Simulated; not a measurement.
Unnamed-code run on a sheet of ZrS2 (3 atoms in the cell): self-consistent single point

Computed with PBE, PAW files (plane waves; the unnamed code).

The input file:

Unnamed-code input:
```yaml
# ZrS2
crystal:
  lattice:
    - [3.710541, 0.000000, 0.000000]
    - [-1.855271, 3.213423, 0.000000]
    - [0.000000, 0.000000, 16.947332]
  atoms:
    - { symbol: Zr, position_ang: [0.000000, 0.000000, 8.473666] }
    - { symbol: S, position_ang: [-0.000002, 2.142283, 9.947338] }
    - { symbol: S, position_ang: [1.855272, 1.071140, 6.999994] }
basis:
  ecutwfc: 420.0
kpoints:
  mp_grid: { grid: [8, 8, 1] }
hamiltonian:
  xc: pbe
  pseudopotentials: { paw: { folder: ./paw }, kind: paw }
scf:
  occupations: { method: gaussian, width: 0.272 }
output:
  forces: true
  eigenvalues: true
  stress: true
```

Log, with long lists cut:

```
WARN the atoms were moved onto the symmetric positions of the space group found under crystal.symmetry.tolerance 1.0e-5 (fractional …
WARN dft: RAYON_NUM_THREADS=1 ignored (pool sized by the plan → 1); use --threads N
Pseudopotentials: kind: paw
Pseudopotential: Zr, paw, valence charge 12
Pseudopotential: S, paw, valence charge 6
Crystal: 3 atoms, lattice volume = 202.072 Å³
Basis set: ecut = 420 eV, 3933 PW (Γ), exchange–correlation on 50×50×240 points (8 copies of the dense FFT grid, shifted against one another)
Bands: 16, of which v1, the nominal top of the filled ones, is band 12 counted from 1 (11 counted from 0)
Symmetry: 12 space group operations
Space group: P-3m1 (ITA 164), of the structure as read, at distance tolerance 5.9e-5 Å
k-points: 10 of 64
Initial density: superposition of atomic densities (neutral atoms: chi_scale 0, normalization atom)
Initial wavefunctions: pseudopotential atomic-orbital guess
Eigensolver: davidson
Functional: x = pbe(κ = 0.804, μ = 0.2195149727645171), c = pbe(β = 0.06672455060314922)
SCF iter   1: F=—  HF=-5993.526797 eV  |F-HF|=—  |Δ(HF+E_count)|=         —  Δρ=3.03e-2  dr2=3.13e0  ethr=3.10e-3  ⟨swp⟩=8.7  Hψ=1138  notcnv=0
all-band conjugate gradients solve this SCF's bands
preconditioner: auto → none
SCF iter   2: F=—  HF=-5992.948503 eV  |F-HF|=—  |Δ(HF+E_count)|=   5.78e-1  Δρ=1.94e-2  dr2=1.72e0  ethr=3.10e-3  ⟨swp⟩=4.0  Hψ=540  notcnv=0
SCF iter   3: F=—  HF=-5992.709021 eV  |F-HF|=—  |Δ(HF+E_count)|=   2.39e-1  Δρ=9.15e-3  dr2=3.69e-1  ethr=3.10e-3  ⟨swp⟩=3.7  Hψ=346  notcnv=0
SCF iter   4: F=—  HF=-5992.650834 eV  |F-HF|=—  |Δ(HF+E_count)|=   5.82e-2  Δρ=4.61e-3  dr2=3.79e-2  ethr=1.54e-3  ⟨swp⟩=1.0  Hψ=240  notcnv=0
SCF iter   5: F=—  HF=-5992.651072 eV  |F-HF|=—  |Δ(HF+E_count)|=   2.39e-4  Δρ=6.70e-4  dr2=1.26e-3  ethr=1.58e-4  ⟨swp⟩=2.7  Hψ=252  notcnv=0
SCF iter   6: F=—  HF=-5992.651059 eV  |F-HF|=—  |Δ(HF+E_count)|=   1.38e-5  Δρ=2.49e-4  dr2=2.38e-4  ethr=5.24e-6  ⟨swp⟩=2.1  Hψ=256  notcnv=0
SCF iter   7: F=—  HF=-5992.651024 eV  |F-HF|=—  |Δ(HF+E_count)|=   3.46e-5  Δρ=3.28e-5  dr2=1.57e-6  ethr=9.90e-7  ⟨swp⟩=2.7  Hψ=276  notcnv=0
SCF iter   8: F=—  HF=-5992.651020 eV  |F-HF|=—  |Δ(HF+E_count)|=   4.26e-6  Δρ=1.47e-5  dr2=7.44e-7  ethr=6.56e-9  ⟨swp⟩=2.2  Hψ=284  notcnv=0
SCF iter   9: F=-5992.651020 eV  HF=-5992.651020 eV  |F-HF|=4.23e-8  |Δ(HF+E_count)|=   1.16e-7  Δρ=3.32e-6  dr2=4.93e-8  ethr=4.17e-10  ⟨swp⟩=6.6  Hψ=981  notcnv=0
SCF 1 converged in 9 iterations: F = -5992.651020 eV  dr2 = 4.93e-8
SCF converged after 9 iterations
Free energy (F): -5992.651020 eV
Harris-Foulkes:  -5992.651020 eV  (|F-HF|=4.23e-8)
Internal energy: -5992.650878 eV  (E = F + TS)
E sigma→0 (E₀):  -5992.650949 eV
Entropy (-TS):   -0.000142 eV (-0.047 meV/atom)
Fermi energy:    -1.403225 eV
--- Per-component energies (eV) ---
  E_band       = -377.479310
  E_kinetic    = 523.849640
  E_local      = -8080.914261  (includes V_loc(G=0)·N_el)
  E_nonlocal   = 141.226152
  E_hartree    = 3749.271658
  E_xc         = -332.147748
  E_vxc        = -347.522739  (∫ρ·V_xc dr)
  E_paw        = -4180.155727  (= ΣΔE_a)
  E_vpaw       = -112.675025  (= ΣTr[D̂ρ^β])
  E_aug_tail   = -0.000023  (compensation charges beyond the density's cutoff)
  E_ewald      = 2186.219431
  E_smearing   = -0.000142  (= −TS)
  E_closure    = -0.000000  (closes the sum)
  Σ components = -5992.651020   (vs F -5992.651020, Δ=0.00e0)
--- Forces (eV/Å), atoms counted from 1 ---
  atom   1  Zr     0.00000000    -0.00000000     0.00000000
  atom   2  S      0.00000000     0.00000000    -0.39243795
  atom   3  S      0.00000000    -0.00000000     0.39243795
  max |Σ_I F_I| component: 9.25e-18 eV/Å
--- Stress (GPa, compression-positive) ---
       -0.867569       0.000000       0.000000
        0.000000      -0.867569       0.000000
        0.000000       0.000000      -0.917082
  P = ⅓ Tr σ = -0.8841 GPa (-8.841 kbar)
  The stress holds the Pulay correction. Without it, at fixed plane waves, as pw.x and ABINIT print it: P = -0.8871 GPa
--- Band table (eV; the first three rows and the last of 10) ---
  k-point 0: bands = ["-50.9597", "-28.9858", "-28.8524", "-28.8524", "-14.1983", "-13.1382", "-5.5280", "-4.4448", "-4.4448", "-2.7315", "-1.9651", "-1.9651", "-0.2850", "-0.2850", "0.5694", "3.0848"]
  k-point 1: bands = ["-50.9574", "-28.9787", "-28.8857", "-28.8596", "-14.0546", "-13.1561", "-5.3442", "-4.7137", "-4.3605", "-2.8332", "-2.4489", "-2.3248", "-0.2280", "0.1619", "0.7818", "2.5441"]
  k-point 2: bands = ["-50.9518", "-28.9682", "-28.9584", "-28.8770", "-13.6999", "-13.1871", "-5.1305", "-4.8285", "-4.2148", "-4.0979", "-2.7680", "-2.3951", "-0.4579", "0.8059", "1.1779", "2.4936"]
  k-point 9: bands = ["-50.9423", "-29.0333", "-28.9722", "-28.9322", "-13.1973", "-13.0571", "-5.3840", "-4.9965", "-4.4865", "-3.8088", "-3.7566", "-3.3011", "0.2546", "1.1119", "1.2166", "2.9336"]
```

The run converged in 9 iterations.

The starting cell was generated: these elements placed on a structure prototype, without a prior relaxation; it need not be a known phase or ordering of this composition. Its lattice was rescaled in the plane by a random factor within 2.5 % of one.
